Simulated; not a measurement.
Surface energy of the (311) surface of diamond in its 1x1 cell, relaxed from an ideal cut (the real face may reconstruct), outermost plane spacing 0.27 Å in the ideal cut (one of several cuts of this face), worked from total energies, which count from the potentials' own zero.

Method: PBE (plane waves to 420 eV, PAW).

Model: 22-atom slab, 11.0 Å thick at the start, 10x6x1 mesh, Fermi-Dirac 0.025 eV, dipole correction, all atoms relaxed; held to the part of the start's symmetry that mesh and held atoms allow; no spin (no spin-polarised run to compare, though such a face may carry moments), no spin-orbit, no U. The slab shows no gap on its mesh.

```
quantity                                            value
------------------------------------------  -------------
slab, C22                                   -5509.8943 eV
bulk cell, C2, on the slab's in-plane mesh   -501.6157 eV
area of one face                                10.577 Å²
```

Question: What surface energy follows, as the mean over the slab's two faces?

Answer: the slab holds N = 11 bulk cells, so E(slab) − N·E(bulk) = 7.879 eV. Divided by 2A = 21.15 Å² this is 372.5 meV/Å², and with 1 eV/Å² = 16.02 J/m², γ = 5.97 J/m².
